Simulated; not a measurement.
Cr2FeS4: strain tensor (xx, yy, zz, yz, xz, xy) = (−2.68, −3.02, +1.06, −1.60, −1.88, −0.06) %

Start from Cr$_{2}$FeS$_{4}$ (space group C2/m, No. 12; ferromagnetic; a cell from a computed database, its experimental status unchecked).

```
CELL_PARAMETERS angstrom
      5.80892    -1.52587     0.00000
      5.80892     1.52587     0.00000
     -2.36302     0.00000     5.12294
ATOMIC_POSITIONS crystal
  Cr 0.73841 0.73841 0.68353
  Cr 0.26159 0.26159 0.31647
  Fe 0.00000 0.00000 0.00000
  S  0.63965 0.63965 0.97822
  S  0.36035 0.36035 0.02178
  S  0.89855 0.89855 0.56502
  S  0.10145 0.10145 0.43498
```

Cartesian axes are those of the cell as printed.

The change: the symmetric strain tensor [-0.0268 -0.0006 -0.0187; -0.0006 -0.0302 -0.0159; -0.0187 -0.0159 0.0106], atoms relaxed at fixed cell.

Computed with PBEsol, no SOC. Settings: 12×12×7 k-points, 0.05 eV Fermi–Dirac smearing.

| quantity | base | changed | shift |
|---|---|---|---|
| space group | C2/m (No. 12) | P-1 (No. 2) | – |
| shortest interatomic distance | 2.225 Å | 2.187 Å | -0.038 Å |
| energy relative to the base (free energy F) | 0 meV/atom | +32 meV/atom | +32 meV/atom |
| pressure (mean of the normal stresses, compression positive) | 0.0 GPa | 7.2 GPa | +7.2 GPa |
| band gap | zero | zero | – |
| magnetic state | ferromagnetic | ferromagnetic | – |
| largest internal atomic displacement | – | 0.047 Å | – |
| stress (xx, yy, zz, yz, xz, xy; compression positive) (rough) | – | (8.2, 11.6, 1.9, 4.3, 4.0, 0.7) GPa | – |

The magnetic state is the one reached from the starting moments; the real material's order can differ, and small cells can't hold many antiferromagnetic ones. Without a gap, meshes like the base's 12×12×7 leave anisotropic stresses uncertain by several tenths of a GPa, and small strain energies with them. No phonon test of stability was made. Starting moments died away, wholly or in part, for the base; another magnetic solution may exist.
